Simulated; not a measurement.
**Formation enthalpy of NiAs-type NiAs: levels of theory against measurement**

Reference value: -0.373 eV/atom (measured, 298 K, copied from a table, unchecked, no zero-point or thermal correction; as tabulated in Wang et al. (2021), doi:10.1038/s41598-021-94550-5).

### Question
What do LDA, PBE, r²SCAN, r²SCAN0, r²SCANh give, and how far is each from the reference?

### Answer

| level (code) | value (eV/atom) | difference (eV/atom) |
|---|---|---|
| LDA | -0.351 | +0.022 |
| PBE | -0.281 | +0.092 |
| r²SCAN | -0.291 | +0.082 |
| r²SCAN0 | -0.299 | +0.074 |
| r²SCANh | -0.308 | +0.065 |

Any of these levels can be the nearest once the reference is moved by up to 0.100 eV/atom (a margin picked here for doubts on the reference and the settings, and for temperature and zero-point motion) and values within 0.010 eV/atom count as equal.

The reference isn't brought to a static lattice, while the calculations are for one, so the differences are not the levels' errors alone.  The arsenic reference depends strongly on the level: its relaxed cell has 20.4 Å³/atom in LDA and 22.8 in PBE, but 28 to 29 in r²SCAN, r²SCANh and r²SCAN0, where the layers move far apart and a gap opens, although real grey arsenic is a semimetal. The values of these three levels rest on that wrong structure of arsenic. At every level NiAs was run without spin polarisation, so a magnetic state can have been missed, while nickel was run as a ferromagnet. Each level is taken at its own relaxed cell. Cutoffs and k meshes differ between the levels. The program's density-functional and Hartree–Fock values are scalar-relativistic unless marked +SOC, with PAW data made under PBE.

Differences are worked out from the printed values.

The program is a code for electronic structure.
